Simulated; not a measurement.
Consider SrTe in the rock salt structure (space group Fm-3m, No. 225; a = 6.7190 Å). Axes: x, y, z lie along the cube axes.

All numbers come from DFT with PBE, PAW potentials and a 420 eV plane-wave cutoff, no spin-orbit coupling.

For the base:

The band gap is 1.78 eV.

Perturbation: compressive biaxial strain of 2.08 % in the plane normal to [111], as in epitaxy on a mismatched substrate; the out-of-plane cell vector and the atoms relax.

What happens to the energy relative to the base?

The energy goes up by 5.8 meV/atom.

Estimate the effect on the in-plane stress.

The mean in-plane stress (compression positive) is +1.2 GPa.

What does the calculation give for the band gap after the change?

The band gap drops by 0.13 eV, from 1.78 eV to 1.65 eV.

What does the calculation give for the out-of-plane strain after the change?

The out-of-plane strain amounts to +1.77 %.

Spin-orbit coupling, missing from the scalar runs, can matter with Te. No phonon test of stability was made.
